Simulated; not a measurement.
BaF2 (P6₃/mmc, No. 194, 6 atoms in the cell; start mp-8644; another space group than a measured phase of this formula), treated with G0W0@PBEsol (plane waves, hard PAW, contour deformation, complete-basis limit).

Numerical settings: largest k mesh 6×6×4 (not extrapolated in the mesh).

Cell (relaxed with PBEsol):

```
BaF2
1.0
    4.35765     0.00000     0.00000
   -2.17883     3.77384     0.00000
    0.00000     0.00000     5.99928
Ba F
2 4
Direct
  0.33333   0.66667   0.25000
  0.66667   0.33333   0.75000
  0.00000   0.00000   0.50000
  0.00000   0.00000   0.00000
  0.66667   0.33333   0.25000
  0.33333   0.66667   0.75000
```

Estimate the band gap that the calculation returns.


* **band gap**: 9.56 eV ± 0.04

Note: the gap holds a correction of +0.53 eV to the complete basis.

A ± joins the spread of the basis fit and the last step in the k mesh; it leaves out the method's own miss.

Spin–orbit coupling is not included.

Computed values are for the static lattice.

A start named mp-… is a Materials Project structure, which need not be a measured phase.

The program is an electronic-structure code.
